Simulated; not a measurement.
A computed series for MgSe: pressure series

Base system: MgSe in the rock salt structure (space group Fm-3m, No. 225).

```yaml
crystal:
  lattice:
    - [0.00000, 2.69565, 2.69565]
    - [2.69565, 0.00000, 2.69565]
    - [2.69565, 2.69565, 0.00000]
  atoms:
    - { symbol: Mg, position: [0.00000, 0.00000, 0.00000] }
    - { symbol: Se, position: [0.50000, 0.50000, 0.50000] }
```

Cell and atoms are relaxed at each pressure.

Calculations: DFT with LDA, PAW potentials and a 420 eV plane-wave cutoff, scalar-relativistic without spin-orbit coupling.

Candidates:
(a) pressure 22.5 GPa
(b) pressure 15 GPa
(c) pressure 9 GPa

For the base:

| Quantity | Result |
|---|---|
| Band gap | 1.72 eV |

Q: Order them by band gap, highest first.

A: (a) pressure 22.5 GPa (2.05 eV), (b) pressure 15 GPa (1.97 eV), (c) pressure 9 GPa (1.89 eV)

Load acts through the strain it causes; cell and atoms are relaxed under it. No phonon test of stability was made. No other phases were tried under pressure.
